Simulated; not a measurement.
## What Ga on a P site does to P

Start from a 16-atom supercell of P in the black-P type structure (space group Cmce, No. 64; a = 3.3499 Å, b = 9.8982 Å, c = 3.8267 Å; layered, stacked along the Cartesian y axis) at its relaxed geometry. At this level the host relaxes to a metal with a c axis that is much too short; real black phosphorus is a semiconductor, so the results below belong to this compressed, metallic host.

It is then changed as follows: one P atom is replaced by Ga, atoms relaxed at fixed cell.

Level of theory: PBEsol-D3(BJ) (plane waves to 420 eV, PAW, spin-orbit coupling left out). Settings: 6×6×6 k-points, 0.05 eV Fermi–Dirac smearing.

The pressure goes from zero to 0.4 GPa and the energy gained by relaxation comes out as 0.32 eV. The mean distance from the defect site to its nearest host atoms rises by 0.12 Å (2.24 Å → 2.36 Å).

Final structure:

```
GaP15
1.0
    1.67496    -4.94909    -3.82668
    6.69983     0.00000     0.00000
   -1.67496    -4.94909     3.82668
Ga P
1 15
Direct
  0.37458   0.25874   0.40570
  0.84685   0.51716   0.92242
  0.36523   0.76523   0.42449
  0.85772   0.01652   0.91847
  0.13487   0.48547   0.08245
  0.64740   0.73528   0.58905
  0.13863   0.98804   0.08497
  0.66733   0.22983   0.59154
  0.66233   0.35879   0.12366
  0.15873   0.62010   0.60137
  0.66294   0.87000   0.11956
  0.15944   0.10202   0.59972
  0.83864   0.38846   0.38971
  0.32250   0.63882   0.88152
  0.83953   0.88535   0.38782
  0.32328   0.14019   0.87756
```

In so small a cell the defect repeats every few ångströms: this is an ordered compound, not a dilute defect. Ga started on the unshifted P site. The supercell with Ga has no symmetry (P1) even before relaxation, so no symmetry held the atoms in place. All final runs are without spin polarisation. The defect cell is not spin-polarised.

The program is an electronic-structure code.
